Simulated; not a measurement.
Take Zr in the hcp (Mg type) structure (space group P6_3/mmc, No. 194; a = 3.1847 Å, c = 5.1172 Å) as the base.

One thing is altered: a fraction x = 0.375 of the Zr sites is given to Mn, ordered in a cell of 8 atoms (starting symmetry Cmm2) and fully relaxed.

The other end (x = 1) is Mn in the hcp (Mg type) structure (space group P6_3/mmc, No. 194; non-magnetic; a model cell, its experimental status unchecked): 10.33 Å³/atom, gap zero; this end may not be an ambient phase.

Levels (PAW, earlier PAW set): PBEsol (420 eV, no SOC); r2SCAN (500 eV, without spin-orbit coupling).

The geometry is relaxed with PBEsol.

| Item | Result |
|---|---|
| PBEsol pressure | 0.0 GPa |
| PBEsol magnetic state | ferromagnetic |
| PBEsol largest site moment | 2.81 μB |

**Question.** Predict the pressure, magnetic state and largest site moment from r2SCAN.

**Answer.** The pressure goes from zero to 9.1 GPa; the magnetic state is still ferromagnetic; the largest site moment increases by 0.64 μB (2.81 μB → 3.45 μB).

The magnetic state is the one reached from the starting moments; the real material's order can differ, and small cells can't hold many antiferromagnetic ones. Single points use the geometry relaxed with PBEsol. Their cutoffs differ, which shifts pressures a little. Each cell is one ordered arrangement of few atoms, which overstates ordering effects compared with a random alloy. Stability against distortions was not tested. Starting moments died away, wholly or in part, for Zr → Mn; another magnetic solution may exist. Spin-polarised in the final run: PBEsol Zr5Mn3 and r2SCAN Zr5Mn3; the other runs are not. This is not the structure that Mn has at room temperature and ambient pressure.
